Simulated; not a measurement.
Band offsets of CdSe less MgSe at a (001) junction, both in the zinc blende type (MgSe and CdSe held in this type, which need not be the stable form) on the lattice of CdSe, plain interfaces, from a 6/6 superlattice relaxed at PBE. Every level ran on that geometry; hybrids on coarser meshes.

Values marked by level come from PBE (plane waves to 420 eV, PAW); HSE06 (plane waves to 420 eV, PAW). Geometries and values that name no level are of the first. Spin–orbit coupling is left out; PBE gaps are too small against experiment. Its k-point mesh 6×6×1, Fermi–Dirac width 0.01 eV. HSE06 ran on meshes of its own (5×5×4, 5×5×3, 4×4×1); its edges and gaps are taken over the mesh and over extra points off it, mostly where PBE has its edges.

```csv
level,valence offset (eV),conduction offset (eV),alignment
PBE,+0.53,–,–
"HSE06 edges, PBE line-up",?,?,?
HSE06,?,?,–
```

Task: Fill in the missing entries.

Result: 
- HSE06 edges, PBE line-up, valence offset (eV): +0.60
- HSE06 edges, PBE line-up, conduction offset (eV): -1.26
- HSE06 edges, PBE line-up, alignment: type I
- HSE06, valence offset (eV): +0.57
- HSE06, conduction offset (eV): -1.28

Against the last row, PBE's valence offset differs by -0.04 eV (PBE less that row).
